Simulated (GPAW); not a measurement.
Troubleshooting GPAW: a failed run on TaS2 (P6_3/mmc, 6 atoms in the cell). The aim is a self-consistent single point with DFT LDA (Perdew-Wang 92), plane waves, GPAW PAW datasets LDA (gpaw-data 1.0.1).

The input file:

```python
from ase import Atoms
from ase.units import GPa
from gpaw import GPAW

atoms = Atoms(['Ta', 'Ta', 'S', 'S', 'S', 'S'],
              cell=[[3.259650, 0.000000, 0.000000],
                    [-1.629825, 2.822940, 0.000000],
                    [0.000000, 0.000000, 11.898609]],
              scaled_positions=[[0.000000, 0.000000, 0.250000],
                                [0.000000, 0.000000, 0.750000],
                                [0.333333, 0.666667, 0.121200],
                                [0.666667, 0.333333, 0.621200],
                                [0.333333, 0.666667, 0.378800],
                                [0.666667, 0.333333, 0.878800]])

calc = GPAW(mode={'name': 'pw', 'ecut': 550},
            xc='LDA',
            kpts=(9, 9, 3),
            occupations={'name': 'methfessel-paxton', 'width': 0.1, 'order': 1},
            nbands=-10,
            convergence={'forces': 0.001},
            symmetry={'symmorphic': False, 'tolerance': 0.0005},
            maxiter=150)

atoms.calc = calc

energy = atoms.get_potential_energy()
print('Energy (eV):', round(energy, 6))
forces = atoms.get_forces()
print('Forces (eV/Ang):')
print(forces.round(5))
stress = atoms.get_stress()
print('Stress (GPa, Voigt):', (stress / GPa).round(4))
```

Output (repeated stretches shortened):

```
Input parameters:
  convergence: {forces: 0.001}
  kpts: [9 9 3]
  maxiter: 150
  mode: {ecut: 550,
         name: pw}
  nbands: -10
  occupations: {name: methfessel-paxton,
                order: 1,
                width: 0.1}
  symmetry: {symmorphic: False,
             tolerance: 0.0005}

species:
  Ta:
    name: Tantalum
    Z: 73.0
    valence: 13
    core: 60
    charge: 0.0
    file: Ta.LDA.gz

    # Using partial waves for Ta as LCAO basis

  S:
    name: Sulfur
    Z: 16.0
    valence: 6
    core: 10
    charge: 0.0
    file: S.LDA.gz

    # Using partial waves for S as LCAO basis

Reference energy: -891142.974937  # eV

Spin-paired calculation

Convergence criteria:
 Maximum [total energy] change in last 3 cyles: 0.0005 eV / valence electron
 Maximum integral of absolute [dens]ity change: 0.0001 electrons / valence electron
 Maximum integral of absolute [eigenst]ate change: 4e-08 eV^2 / valence electron
 Maximum change in the atomic [forces] across last 2 cycles: 0.001 eV/Ang OR
Maximum error relative to the maximum force is below inf
 Maximum number of scf [iter]ations: 150

Traceback (most recent call last):
   [... frames left out ...]
ValueError: K-points can only be used with PBCs!
```

Q: Read the log: what does the program object to, and what is the fix?

A: The fault is periodic boundary conditions left out; here the program stops on it instead of giving results. To fix it, switch periodicity on. The program stopped before any SCF iteration.

The sound input it was made from differs as follows (other fixes are possible):
```diff
-                                [0.666667, 0.333333, 0.878800]])
+                                [0.666667, 0.333333, 0.878800]],
+              pbc=True)
```

With that input, the run converged in 33 iterations: free energy E − TS (from the program's reference atoms) -47.3802 eV; Fermi level (on the code's own zero) 7.41 eV; pressure 2.30 GPa; largest force (vector length) 0.480 eV/Å (DFT LDA (Perdew-Wang 92), plane waves, GPAW PAW datasets LDA (gpaw-data 1.0.1)).

On the sound input: the starting cell comes from a database of published, mostly measured structures (it also holds non-ambient and calculated ones), without a prior relaxation at this level. Its lattice was rescaled by a random factor within 2.5 % of one. Spin-orbit coupling is off. Spin polarisation is off.
